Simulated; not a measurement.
A calculation on SiS2 (I-42d, No. 122; start mp-7583; the tetragonal high-pressure form, not the orthorhombic ambient one) returned lattice constant a 5.396 Å, lattice parameter c 8.766 Å, equilibrium volume per atom 21.27 Å³/atom, formation enthalpy -0.670 eV/atom.

Task: Which level of theory produced these numbers?
A) PBE-D4
B) LDA
C) PBE
D) PBEsol

Result: A, PBE-D4

The others give: PBE 5.652 Å, 8.718 Å, 23.21 Å³/atom, -0.631 eV/atom; PBEsol 5.502 Å, 8.604 Å, 21.71 Å³/atom, -0.655 eV/atom; LDA 5.373 Å, 8.614 Å, 20.72 Å³/atom, -0.667 eV/atom.

Unless a cell is named, each level is at its own relaxed cell (LDA 20.72, PBE 23.21, PBE-D4 21.27, PBEsol 21.71 Å³/atom).

Caveats: the relaxation could not lower the start's symmetry, so the cell can be a saddle point above a distorted one (PBE, PBEsol, LDA, PBE-D4). The program's density-functional and Hartree–Fock values are scalar-relativistic unless marked +SOC, with PAW data made under PBE.

A start named mp-… is a Materials Project structure.
